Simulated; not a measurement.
**Tl3VSe4 (space group I-43m, No. 217; a cell from a computed database, its experimental status unchecked)**

Space group I-43m (No. 217); a = 7.6604 Å, b = 7.6604 Å, c = 7.6604 Å, α = 90.00°, β = 90.00°, γ = 90.00°

```json
[
 {"atom": "V", "site": "2a", "symmetry": "-43m", "x": "0.0000", "y": "0.0000", "z": "0.0000"},
 {"atom": "Tl", "site": "6b", "symmetry": "-42.m", "x": "0.0000", "y": "0.0000", "z": "0.5000"},
 {"atom": "Se", "site": "8c", "symmetry": ".3m", "x": "0.3285", "y": "0.3285", "z": "0.3285"}
]
```
(The calculation used a cell of 8 atoms; values per cell refer to that cell.)

All numbers come from Kohn–Sham DFT with the PBEsol functional, run with PAW and 420 eV plane waves, scalar-relativistic without spin-orbit coupling. Γ-centred 6×6×6 mesh, Fermi–Dirac width 0.05 eV.

| Item | Value |
|---|---|
| Volume per atom | 28.09 Å³ |
| Density | 7.24 g/cm³ |
| Band gap | 1.52 eV, direct at N |
| Lowest conduction-band minima above the VBM | N along ⟨110⟩ 1.52 eV; a point along ⟨100⟩, about 0.4 Å⁻¹ from Γ 1.73 eV |
| Total energy | -7309.128 eV/atom (σ→0; compares only within this code and set-up) |

Spin-orbit coupling, missing from the scalar runs, can matter with Tl. Stability against distortions was not tested. Seeded moments were not kept for the base. The final runs are not spin-polarised.
